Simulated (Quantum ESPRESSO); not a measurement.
**One base run on the (001) slab of NaI (cut from a parent of space group no. 225; 8 atoms in the cell) and variants with one to three settings moved**

```
CELL_PARAMETERS angstrom
      4.59739     0.00000     0.00000
      0.00000     4.59739     0.00000
      0.00000     0.00000    21.65600
ATOMIC_POSITIONS crystal
  I  0.50000 0.50000 0.42568
  I  0.00000 0.00000 0.27706
  I  0.50000 0.50000 0.72294
  I  0.00000 0.00000 0.57431
  Na 0.00000 0.00000 0.42568
  Na 0.50000 0.50000 0.27706
  Na 0.00000 0.00000 0.72294
  Na 0.50000 0.50000 0.57431
```

Base run A: revPBE, GBRV 1.5 ultrasoft (PBE) pseudopotentials in Quantum ESPRESSO 7.5, self-consistent single point.

Its settings: ecutwfc = 40 Ry; ecutrho = 200 Ry; occupations = smearing; smearing = methfessel-paxton; degauss = 0.0073499 Ry; input_dft = revpbe; potentials = {I: i_pbe_v1.uspp.F.UPF, Na: na_pbe_v1.5.uspp.F.UPF}; K_POINTS = automatic 4 4 1 0 0 0; conv_thr = 1e-10 Ry; mixing_beta = 0.4.

The starting cell comes from a database of computed structures (which also holds hypothetical and non-ambient phases and stackings), without a prior relaxation at this level. The slab is cut from that crystal, and its faces are unrelaxed. Its lattice was rescaled in the plane by a random factor within 2.5 % of one. Spin-orbit coupling is off. Spin polarisation is off, though cut faces can carry moments; a gap of a slab can lie between surface states.

ΔF is the free energy per atom less that of run A. A dash stands where there is no value to compare (another energy zero or no entropy term, no result, no spin, no clean gap, or a mesh too coarse for one). Absolute energies have different zeros for different potentials, functionals, Hubbard and dispersion terms and are not compared across them.

Runs:
- B: vacuum of 6 angstrom (first run: 12 Å)
- C: nosym: default → true
- D: ecutrho: 200 Ry → 480 Ry
- E: lattice scaled in the plane by 1.03; ecutwfc: 40 Ry → 24 Ry; ecutrho: 200 Ry → 120 Ry
- F: nosym: default → true; noinv: default → true
- G: input_dft: revpbe → rvv10 [rVV10]
- H: startingwfc: default → atomic
- I: mixing_ndim: default → 4

```
run  ΔF (meV/atom)  largest force (eV/Å)  gap on the mesh (eV)  k-points
---  -------------  --------------------  --------------------  --------
A             0.00                 0.279                 3.760         6
B            -1.40                 0.275                 3.626         6
C             0.00                 0.279                 3.760        10
D             0.22                 0.279                 3.781         6
E            609.8                 0.233                 3.624         6
F             0.00                 0.279                 3.760        16
G                –                 0.125                 3.355         6
H             0.00                 0.279                 3.760         6
I             0.00                 0.279                 3.760         6
```

Run D against A: The free energy is nearly the same (within 1 meV/atom), the largest force stays at 0.279 eV/Å and the gap on the mesh goes from 3.760 to 3.781 eV.

Run E against A: The free energy rises by 610 meV/atom, nearly all of it basis-set error from the low cutoff of 24 Ry and not the cost of the strain, the largest force goes from 0.279 to 0.233 eV/Å and the gap on the mesh goes from 3.760 to 3.624 eV.

Run G against A: The largest force goes from 0.279 to 0.125 eV/Å and the gap on the mesh goes from 3.760 to 3.355 eV.
